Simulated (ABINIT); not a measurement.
A self-consistent single point of TlSn2Br5 (I4/mcm, 16 atoms in the cell) with ABINIT

Method: PBEsol, norm-conserving pseudopotentials (PseudoDojo nc-sr-04 PBEsol standard) (plane waves; ABINIT).

The input file:

```
# TlSn2Br5, PseudoDojo nc-sr-04 PBEsol standard
pp_dirpath "./"
pseudos "Tl.upf, Sn.upf, Br.upf"
acell 3*1.0 Angstrom
rprim
        -4.2057400000    4.2057400000    7.3325950000
         4.2057400000   -4.2057400000    7.3325950000
         4.2057400000    4.2057400000   -7.3325950000
natom 16
ntypat 3
znucl 81 50 35
typat 1 1 2 2 2 2 3 3 3 3 3 3 3 3 3 3
xcart
        -0.0000000000   -0.0000000000    6.9282981664
        -0.0000000000   -0.0000000000   20.7848944992
         2.8457522988    5.1019444526   13.8565963328
         5.1019444526    2.8457522988   -0.0000000000
         2.8457522988   10.7934490502   -0.0000000000
         5.1019444526   -2.8457522988   13.8565963328
         2.5947640354    5.3529327160   -3.7917190205
         5.3529327160    2.5947640354   17.6483153533
        10.5424607868    2.5947640354   -3.7917190205
        -2.5947640354    5.3529327160   17.6483153533
         5.3529327160    2.5947640354   10.0648773123
         2.5947640354    5.3529327160    3.7917190205
        -2.5947640354    5.3529327160   10.0648773123
        10.5424607868    2.5947640354    3.7917190205
        -0.0000000000   -0.0000000000   13.8565963328
         0.0000000000    0.0000000000    0.0000000000
ecut 72 Ry
occopt 1
nband 80
kptopt 1
ngkpt 2 2 2
nshiftk 1
shiftk 0 0 0
nstep 60
tolvrs 1.0e-10
diemac 12
prtwf 0
prtden 0
prtvol 1
enunit 2
```

Log, with long lists cut:

```
 Symmetries : space group I4/m c m (#140); Bravais tI (body-center tetrag.)

 -outvars: echo values of preprocessed input variables --------
            acell      1.8897261329E+00  1.8897261329E+00  1.8897261329E+00 Bohr
           diemac      1.20000000E+01
             ecut      3.60000000E+01 Hartree
           enunit           2
              ixc     -116133
         kptrlatt        2    0    0      0    2    0      0    0    2
          kptrlen      3.17907871E+01
            natom          16
            nband          80
            ngfft         100     100     100
             nkpt           4
            nstep          60
             nsym          16
           ntypat           3
            rprim     -4.2057400000E+00  4.2057400000E+00  7.3325950000E+00
                       4.2057400000E+00 -4.2057400000E+00  7.3325950000E+00
                       4.2057400000E+00  4.2057400000E+00 -7.3325950000E+00
          spgroup         140
           tolvrs      1.00000000E-10
            typat      1  1  2  2  2  2  3  3  3  3  3  3  3  3  3  3
             xred      2.4999999781E-01  2.4999999781E-01  0.0000000000E+00
                       7.4999999781E-01  7.4999999781E-01  0.0000000000E+00
                       8.2096999805E-01  6.7902999758E-01  5.0000000000E-01
                       1.7902999758E-01  3.2096999805E-01  5.0000000000E-01
                       6.7902999758E-01  1.7902999758E-01  8.5805999953E-01
                       3.2096999805E-01  8.2096999805E-01  1.4194000047E-01
                       1.9993999858E-01  2.6419998246E-02  5.0000000000E-01
                       8.0005999705E-01  9.7357999738E-01  5.0000000000E-01
                       2.6419998246E-02  5.2641999825E-01  8.2647999967E-01
                       9.7357999738E-01  4.7357999738E-01  1.7352000033E-01
                       5.2641999825E-01  6.9993999858E-01  5.0000000000E-01
   [... lines left out ...]
                      -2.1854791310E-09 -2.1854791310E-09  0.0000000000E+00
            znucl       81.00000   50.00000   35.00000

== DATASET  1 ==================================================================

 Real(R)+Recip(G) space primitive vectors, cartesian coordinates (Bohr,Bohr^-1):
 R(1)= -7.9476968  7.9476968 13.8565964  G(1)=  0.0000000  0.0629113  0.0360839
 R(2)=  7.9476968 -7.9476968 13.8565964  G(2)=  0.0629113  0.0000000  0.0360839
 R(3)=  7.9476968  7.9476968-13.8565964  G(3)=  0.0629113  0.0629113  0.0000000
 Unit cell volume ucvol=  3.5010567E+03 bohr^3
 Angles (23,13,12)=  1.27095898E+02  1.27095898E+02  7.80942856E+01 degrees

 getcut: wavevector=  0.0000  0.0000  0.0000  ngfft= 100 100 100
         ecut(hartree)=     36.000   => boxcut(ratio)=   2.07515

12 -116133 2 -1 2008                          pspcod,pspxc,lmax,lloc,mmax
     nproj     2     2     2     0

12 -116133 3 -1 1630                          pspcod,pspxc,lmax,lloc,mmax
     nproj     2     2     2     2

12 -116133 2 -1 1098                          pspcod,pspxc,lmax,lloc,mmax
     nproj     2     2     2     0

   6.13963476E+04                                ecore*ucvol(ha*bohr**3)

_setup2: Arith. and geom. avg. npw (full set) are   36125.875   36125.860
--- !BeginCycle
solver: {iscf: 7, nstep: 60, nline: 4, wfoptalg: 0, }
tolerances: {tolvrs: 1.00E-10, }
...

     iter   Etot(hartree)      deltaE(h)  residm     vres2
 ETOT  1  -583.81511598104    -5.838E+02 3.550E-01 9.022E+03
 ETOT  2  -593.13812769116    -9.323E+00 1.214E-02 6.078E+03
 ETOT  3  -593.57364562285    -4.355E-01 2.108E-03 9.747E+02
 ETOT  4  -593.60957375856    -3.593E-02 7.817E-03 3.453E+02
 ETOT  5  -593.62461242886    -1.504E-02 1.591E-03 6.075E+01
 ETOT  6  -593.62743829894    -2.826E-03 1.553E-03 6.882E-01
 ETOT  7  -593.62745415417    -1.586E-05 1.615E-04 8.575E-02
 ETOT  8  -593.62746216668    -8.013E-06 1.728E-04 1.536E-03
 ETOT  9  -593.62746224150    -7.482E-08 4.238E-05 5.722E-04
 ETOT 10  -593.62746227617    -3.467E-08 3.412E-05 1.755E-05
 ETOT 11  -593.62746227676    -5.907E-10 1.072E-05 2.544E-06
 ETOT 12  -593.62746227686    -9.697E-11 8.518E-06 8.768E-08
 ETOT 13  -593.62746227683     3.217E-11 2.613E-06 1.130E-08
 ETOT 14  -593.62746227687    -4.172E-11 2.495E-06 3.215E-10
 ETOT 15  -593.62746227682     4.809E-11 6.319E-07 3.128E-11
 At SCF step   15       vres2   =  3.13E-11 < tolvrs=  1.00E-10 =>converged.

 Cartesian components of stress tensor (hartree/bohr^3)
  sigma(1 1)=  4.69397812E-05  sigma(3 2)=  0.00000000E+00
  sigma(2 2)=  4.69397812E-05  sigma(3 1)=  0.00000000E+00
  sigma(3 3)=  3.79620046E-05  sigma(2 1)=  0.00000000E+00

 ----iterations are completed or convergence reached----

 reduced coordinates (array xred) for   16 atoms
       0.249999997815      0.249999997815      0.000000000000
       0.749999997815      0.749999997815      0.000000000000
       0.820969998051      0.679029997578      0.500000000000
       0.179029997578      0.320969998051      0.500000000000
       0.679029997578      0.179029997578      0.858059999527
       0.320969998051      0.820969998051      0.141940000473
       0.199939998580      0.026419998246      0.500000000000
       0.800059997049      0.973579997383      0.500000000000
       0.026419998246      0.526419998246      0.826479999666
       0.973579997383      0.473579997383      0.173520000334
       0.526419998246      0.699939998580      0.500000000000
       0.473579997383      0.300059997049      0.500000000000
       0.699939998580      0.199939998580      0.173520000334
       0.300059997049      0.800059997049      0.826479999666
       0.499999997815      0.499999997815      0.000000000000
      -0.000000002185     -0.000000002185      0.000000000000
 cartesian forces (eV/Angstrom) at end:
    1     -0.00000000000000    -0.00000000000000    -0.00000000000000
    2     -0.00000000000000    -0.00000000000000    -0.00000000000000
    3     -0.05982160443891     0.05982160443891     0.00000000000000
    4      0.05982160443891    -0.05982160443891    -0.00000000000000
    5     -0.05982160443891    -0.05982160443891    -0.00000000000000
    6      0.05982160443891     0.05982160443891    -0.00000000000000
    7     -0.03019465309386     0.03019465309386     0.07210589871346
    8      0.03019465309386    -0.03019465309386    -0.07210589871346
    9     -0.03019465309386    -0.03019465309386     0.07210589871346
   10      0.03019465309386     0.03019465309386    -0.07210589871346
   [... lines left out ...]
 Fermi (or HOMO) energy (hartree) =   0.03022   Average Vxc (hartree)=  -0.32937
 Fermi (or HOMO) energy (eV) =   0.82224   Average Vxc (eV)=  -8.96261
   [... lines left out ...]
  -8.84272   -8.83497   -8.83116   -8.83116   -8.82939   -8.82807   -8.82174   -8.82117
  -5.42230   -5.42230   -5.13581   -5.00383   -3.85986   -3.08461   -2.83033   -2.83033
  -2.26226   -2.15577   -1.77410   -1.41985   -1.41985   -1.39384   -1.29624   -1.02448
  -1.02448   -0.71812   -0.71812   -0.69753   -0.50692   -0.45970   -0.41669   -0.41669
  -0.39547   -0.39547   -0.24888   -0.24657   -0.24657   -0.23737   -0.22406    0.20453
   0.28548    0.42252    0.46133    0.46133    3.10814    3.46556    4.28387    4.29451
 prteigrs : prtvol=0 or 1, do not print more k-points.

--- !EnergyTerms
comment             : Components of total free energy in Hartree
kinetic             :  2.94062672695662E+02
hartree             :  1.44281495755557E+02
xc                  : -1.76571988362656E+02
Ewald energy        : -3.48788139284340E+02
psp_core            :  1.75365193118906E+01
local_psp           : -3.68835817545974E+02
non_local_psp       : -1.55312204846960E+02
total_energy        : -5.93627462276821E+02
total_energy_eV     : -1.61534247458523E+04
band_energy         : -4.85164289396058E+01
...

-Cartesian components of stress tensor (GPa)         [Pressure= -1.2930E+00 GPa]
- sigma(1 1)=  1.38101581E+00  sigma(3 2)=  0.00000000E+00
- sigma(2 2)=  1.38101581E+00  sigma(3 1)=  0.00000000E+00
- sigma(3 3)=  1.11688055E+00  sigma(2 1)=  0.00000000E+00

 Calculation completed.
```

The run converged in 15 iterations.

The starting cell comes from a database of computed structures (which also holds hypothetical and non-ambient phases and stackings), without a prior relaxation at this level.

Cost on one core of a shared machine: roughly 20 min.
